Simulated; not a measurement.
**Response to strain in Ga2O3**

The parent structure is Ga2O3 (space group C2/m, No. 12).

```
CELL_PARAMETERS angstrom
      6.22762    -1.54173     0.00000
      6.22762     1.54173     0.00000
     -1.39233     0.00000     5.71032
ATOMIC_POSITIONS crystal
  Ga 0.08991 0.08991 0.79470
  Ga 0.91009 0.91009 0.20530
  Ga 0.65850 0.65850 0.31416
  Ga 0.34150 0.34150 0.68584
  O  0.16349 0.16349 0.10919
  O  0.83651 0.83651 0.89081
  O  0.17371 0.17371 0.56436
  O  0.82629 0.82629 0.43564
  O  0.49603 0.49603 0.25671
  O  0.50397 0.50397 0.74329
```

Cartesian axes are those of the cell as printed.

Strains are applied to the cell and any free atomic positions relax; under biaxial strain the out-of-plane vector relaxes too.

The values are results of PBE, scalar-relativistic without spin-orbit coupling, not measurements.

Notes on the quantities. pressure: mean of the normal stresses, compression positive.

```tsv
variant	pressure	out-of-plane strain	band gap
base	0.00 GPa	–	2.01 eV
biaxial strain −4.81 %, plane normal [001], relaxed out of plane	8.92 GPa	+3.61 %	2.35 eV
biaxial strain −1.97 %, plane normal [001], relaxed out of plane	4.14 GPa	+1.27 %	2.18 eV
biaxial strain −1.11 %, plane normal [001], relaxed out of plane	2.36 GPa	+0.69 %	2.11 eV
biaxial strain +2.43 %, plane normal [001], relaxed out of plane	-4.99 GPa	-1.29 %	1.65 eV
biaxial strain +3.75 %, plane normal [001], relaxed out of plane	[?]	[?]	[?]
tensor shear ε_yz = +1.55 %	0.17 GPa	–	2.01 eV
```

Complete the table.


- biaxial strain +3.75 %, plane normal [001], relaxed out of plane, pressure: -7.47 GPa
- biaxial strain +3.75 %, plane normal [001], relaxed out of plane, out-of-plane strain: -1.90 %
- biaxial strain +3.75 %, plane normal [001], relaxed out of plane, band gap: 1.42 eV

Whether these cells are dynamically stable was not tested.
